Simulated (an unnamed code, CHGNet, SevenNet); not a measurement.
**WBr6 (R-3, No. 148; cell taken from a computed entry): properties by level of theory**

```json
[
 {"level (code)": "CHGNet 0.3.0", "lattice parameter a (Å)": "7.171", "c axis length (Å)": "20.170"},
 {"level (code)": "CHGNet-r²SCAN", "lattice parameter a (Å)": "6.459", "c axis length (Å)": "18.340"},
 {"level (code)": "SevenNet-l3i5", "lattice parameter a (Å)": "6.980", "c axis length (Å)": "18.620"},
 {"level (code)": "LDA (unnamed code)", "lattice parameter a (Å)": "6.186", "c axis length (Å)": "16.807"},
 {"level (code)": "PBE-D3(BJ) (unnamed code)", "lattice parameter a (Å)": "6.395", "c axis length (Å)": "17.490"},
 {"level (code)": "r²SCAN (unnamed code)", "lattice parameter a (Å)": "6.560", "c axis length (Å)": "17.897"}
]
```

Caveats: LDA has no dispersion term either, though it tends to give short spacings of layers, chains or molecules (LDA); the cell comes from a level without a dispersion term, which matters for the spacing of layers, chains or molecules (r²SCAN); the cell moved over 20 % in volume from its start (CHGNet 0.3.0); the relaxation could not lower the start's symmetry, so the cell can be a saddle point above a distorted one (CHGNet 0.3.0, CHGNet-r²SCAN, SevenNet-l3i5, LDA, PBE-D3(BJ), r²SCAN). The unnamed code's density-functional and Hartree–Fock values are scalar-relativistic unless marked +SOC, with PAW data made under PBE.

The unnamed code is an electronic-structure program.
